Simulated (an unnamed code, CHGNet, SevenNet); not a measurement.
# How the equilibrium lattice constant a of AlPt₃ (Pm-3m, No. 221, 4 atoms in the cell; start mp-188) moves with the method

No measured value is used here.

```json
[
 {"level (code)": "CHGNet 0.3.0", "value (Å)": "3.925"},
 {"level (code)": "SevenNet-0", "value (Å)": "3.924"},
 {"level (code)": "SevenNet-l3i5", "value (Å)": "3.924"},
 {"level (code)": "LDA (unnamed code)", "value (Å)": "3.850"},
 {"level (code)": "PBE (unnamed code)", "value (Å)": "3.920"},
 {"level (code)": "PBEsol (unnamed code)", "value (Å)": "3.875"}
]
```

Density-functional levels without +SOC have no spin–orbit coupling. CHGNet 0.3.0, SevenNet-0, SevenNet-l3i5, LDA, PBE, PBEsol: the relaxation could not lower the start's symmetry, so the cell can be a saddle point above a distorted one. The unnamed code's density-functional and Hartree–Fock values are scalar-relativistic unless marked +SOC, with PAW data made under PBE.

Machine-learned potentials (CHGNet 0.3.0, SevenNet-0, SevenNet-l3i5) are trained on DFT data: a solid inside that data is no test of them.

A start named mp-… is a Materials Project structure, which need not be a measured phase.

The unnamed code is a program for electronic structure.
